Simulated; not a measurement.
Start of a relaxation of wurtzite GaN (0 0 1) on 4H silicon carbide (0 0 1) (a hypothetical periodic stack without vacuum, film strained to the substrate, started from cuts of the bulks and a machine-learned relaxation), prepared with a machine-learned potential:

```
CELL_PARAMETERS angstrom
      3.09409     0.00000     0.01024
      1.54704     2.67956    -0.02853
      1.67084     0.87087    37.12974
ATOMIC_POSITIONS crystal
  Si 0.99177 0.91655 0.10007
  Si 0.94070 0.88195 0.23618
  Si 0.29670 0.23657 0.16801
  Si 0.68849 0.57402 0.03415
  C  0.97140 0.90653 0.15058
  C  0.92251 0.86472 0.28717
  C  0.28187 0.21878 0.21906
  C  0.66639 0.58578 0.08332
  Si 0.87976 0.84862 0.37260
  Si 0.77750 0.86641 0.50812
  Si 0.16536 0.18508 0.44072
  Si 0.58086 0.52822 0.30443
  C  0.84257 0.85234 0.42369
  C  0.71169 0.88801 0.55792
  C  0.12039 0.19977 0.49224
  C  0.55556 0.51751 0.35550
  Ga 0.89883 0.44689 0.60629
  Ga 0.47840 0.16695 0.67925
  N  0.82451 0.50060 0.65793
  N  0.56834 0.12873 0.58899
  Ga 0.75818 0.50563 0.75192
  Ga 0.38314 0.16744 0.82422
  N  0.72677 0.50321 0.80463
  N  0.43632 0.17408 0.73163
  Ga 0.68064 0.49158 0.89695
  Ga 0.31593 0.15567 0.97311
  N  0.65916 0.48913 0.95022
  N  0.35728 0.16121 0.87712
```

Method: PBE (plane waves to 420 eV, PAW). Scalar-relativistic, without spin–orbit coupling; the runs are not spin-polarised. Its k-point mesh 9×9×1, Fermi–Dirac width 0.05 eV.

Held fixed: cell quantities a, b, gamma; free forces relaxed under 0.04 eV/Å.

Q: What does it relax into, and how much energy is released?

A: The energy falls by 1.833 eV, and the end has space group P1. The relaxed stack has a C atom at one interface (Si–C–N) and a Si atom at the other (Ga–Si–C) with only two neighbours each. The Si atom starts near a bridge between two Ga atoms and moves on top of one. The relaxation doesn't reach the usual fourfold-bonded interface.

```
CELL_PARAMETERS angstrom
      3.09349     0.00138     0.06163
      1.54763     2.67821    -0.07887
      2.28506    -0.17335    37.89204
ATOMIC_POSITIONS crystal
  Si 0.22929 0.73402 0.10034
  Si 0.05213 0.82312 0.23438
  Si 0.47393 0.11201 0.16741
  Si 0.98201 0.35867 0.03392
  C  0.16262 0.76767 0.15065
  C  0.98574 0.85639 0.28460
  C  0.40723 0.14563 0.21780
  C  0.91727 0.38999 0.08416
  Si 0.87544 0.91140 0.36833
  Si 0.69894 0.99882 0.50256
  Si 0.12061 0.28859 0.43532
  Si 0.63038 0.53400 0.30137
  C  0.80925 0.94436 0.41855
  C  0.63438 0.03059 0.55108
  C  0.05415 0.32140 0.48585
  C  0.56385 0.56726 0.35175
  Ga 0.88174 0.40512 0.61471
  Ga 0.44887 0.11832 0.68700
  N  0.80716 0.43938 0.66791
  N  0.59164 0.05179 0.58416
  Ga 0.68916 0.49753 0.75773
  Ga 0.26236 0.21088 0.82833
  N  0.62038 0.53200 0.80952
  N  0.38049 0.15198 0.73889
  Ga 0.50191 0.59161 0.89893
  Ga 0.07418 0.30629 0.96994
  N  0.43263 0.62721 0.95071
  N  0.19327 0.24596 0.88012
```
